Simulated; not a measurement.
```
CELL_PARAMETERS angstrom
     41.15143     0.00000    -0.20207
     20.57571    17.81909     1.86917
      0.00000     0.00000     3.63731
ATOMIC_POSITIONS crystal
  Na 0.03697 0.16494 0.93892
  Na 0.12385 0.16013 0.25190
  Na 0.99442 0.99991 0.96381
  Na 0.07739 0.99895 0.31402
  Na 0.16036 0.99987 0.67300
  Na 0.95245 0.16762 0.58539
  Na 0.30057 0.15600 0.60424
  Na 0.38246 0.16085 0.90897
  Na 0.24720 0.99999 0.92222
  Na 0.33619 0.99688 0.11781
  Na 0.42497 0.99394 0.34945
  Na 0.21074 0.16118 0.42551
  Na 0.12816 0.48963 0.24906
  Na 0.21033 0.49117 0.63072
  Na 0.08658 0.32180 0.83729
  Na 0.17552 0.32035 0.83892
  Na 0.25782 0.32260 0.14229
  Na 0.04305 0.49739 0.74466
  Na 0.54358 0.17255 0.57604
  Na 0.62474 0.17420 0.95948
  Na 0.50719 0.99887 0.68423
  Na 0.58878 0.00230 0.01051
  Na 0.66896 0.00457 0.38457
  Na 0.46365 0.16631 0.23341
  Na 0.37006 0.50475 0.29027
  Na 0.45062 0.51062 0.59933
  Na 0.33825 0.32859 0.45244
  Na 0.41788 0.33574 0.77743
  Na 0.49798 0.34226 0.11117
  Na 0.29045 0.49757 0.96564
  Na 0.20167 0.83379 0.05856
  Na 0.28344 0.83929 0.39179
  Na 0.16469 0.66105 0.16552
  Na 0.24468 0.66698 0.51270
  Na 0.32611 0.67219 0.83238
  Na 0.11943 0.83164 0.73158
  Na 0.78967 0.16780 0.77363
  Na 0.86851 0.17129 0.19934
  Na 0.75092 0.00156 0.78721
  Na 0.83273 0.00032 0.17050
  Na 0.91423 0.99951 0.55673
  Na 0.70806 0.16857 0.38599
  Na 0.62176 0.51158 0.90510
  Na 0.70780 0.50732 0.20084
  Na 0.58024 0.34367 0.49315
  Na 0.66533 0.33597 0.99775
  Na 0.74365 0.34192 0.49197
  Na 0.53288 0.51292 0.90353
  Na 0.46098 0.83331 0.81834
  Na 0.54772 0.83327 0.06278
  Na 0.40782 0.67725 0.13740
  Na 0.49756 0.67212 0.31687
  Na 0.58450 0.67309 0.48829
  Na 0.37205 0.83647 0.62393
  Na 0.88024 0.49481 0.86927
  Na 0.96468 0.49158 0.24944
  Na 0.82835 0.33830 0.86914
  Na 0.91423 0.33229 0.21455
  Na 0.00063 0.32614 0.53741
  Na 0.79418 0.50106 0.52480
  Na 0.71344 0.83363 0.77075
  Na 0.79382 0.83392 0.18138
  Na 0.67127 0.66884 0.79683
  Na 0.75628 0.66520 0.14904
  Na 0.83975 0.66215 0.54033
  Na 0.63091 0.83424 0.40054
  Na 0.95737 0.83182 0.95399
  Na 0.03936 0.82892 0.35743
  Na 0.91859 0.66565 0.96692
  Na 0.00025 0.66479 0.35525
  Na 0.08358 0.65921 0.78212
  Na 0.87547 0.83307 0.56954
```

Relaxed with PBE.

**Question.** Which line defects does this cell hold, and where do they run?

**Answer.** Na (bcc), 1/2<111> screw dipole: two lines along the third cell vector, Burgers vector (0.00, 0.00, -3.64) Å and its opposite, glide plane {110}, near (x, y) = (34, 8) Å and (12, 7) Å.
